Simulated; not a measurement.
## A series of runs on a (101) slab of AgI (cut from the 4H polytype, space group no. 186, not the two-layer wurtzite form; 16 atoms in the cell)

```xyz
16
Lattice="4.4612 0.0000 0.0000 -2.2306 15.5959 0.0000 0.0000 0.0000 22.8504" Properties=species:S:1:pos:R:3 pbc="T T T"
Ag     3.1620     2.3328    11.0695
Ag     0.9314    10.6092     9.1790
Ag     0.9314     4.1596    10.1986
Ag    -1.2992    11.7980    10.8288
Ag     0.9314     1.3756    14.8504
Ag    -1.2992     9.6521    12.9600
Ag     3.1620     3.2025    13.9795
Ag     0.9314    10.8409    14.6097
I      0.9314    13.3638     9.8905
I      0.9314     6.0444     8.0000
I      0.9314     1.4068     9.4876
I      3.1620     9.0452    10.1178
I     -1.2992    12.4067    13.6714
I      3.1620     5.0873    11.7810
I      3.1620     0.4497    13.2685
I      0.9314     8.0881    13.8987
```

Base run A: the program with PBE, PAW files, self-consistent single point.

Its settings: kpoints.mp_grid.grid = 3 3 1; hamiltonian.xc = pbe; hamiltonian.pseudopotentials = {kind: paw} (the program's default PAW files); scf.occupations.method = gaussian; scf.occupations.width = 0.0147 Ry.

The starting cell comes from a database of computed structures (which also holds hypothetical and non-ambient phases and stackings), without a prior relaxation at this level. The slab is cut from that crystal, and its faces are unrelaxed. Its lattice was rescaled in the plane by a random factor within 2.5 % of one. Spin polarisation is off, though cut faces can carry moments. The two faces of this cut differ, and no dipole correction was used. Bulk AgI is a semiconductor, but this unrelaxed cut has partly filled states at the Fermi level (TS stays above zero even at the narrowest Gaussian width), so the shifts below don't carry over to the bulk.

ΔF is the free energy per atom less that of run A. 

| run | scf.occupations.width, scf.occupations.method | ΔF (meV/atom) | largest force (eV/Å) | TS (meV/atom) |
|---|---|---|---|---|
| A | 0.0147 Ry, gaussian | 0.00 | 0.780 | 6.3 |
| B | 0.0037 Ry, gaussian | 3.7 | 0.794 | 1.1 |
| C | 0.0147 Ry, fermi_dirac | -16.5 | 0.685 | 35.8 |
| D | 0.022 Ry, fermi_dirac | -37.5 | 0.605 | 73.4 |
| E | 0.0073 Ry, methfessel_paxton | 3.9 | 0.806 | 0.8 |
| F | 0.022 Ry, methfessel_paxton | 4.4 | 0.810 | -1.9 |
| G | 0.0073 Ry, cold | 3.9 | 0.812 | 0.2 |
| H | 0.0147 Ry, cold | 5.4 | 0.818 | -4.1 |

Run G against A: The free energy goes up by 3.9 meV/atom and the largest force goes from 0.780 to 0.812 eV/Å.

Run E against A: The free energy goes up by 3.9 meV/atom and the largest force goes from 0.780 to 0.806 eV/Å.

Keys are those of the program.
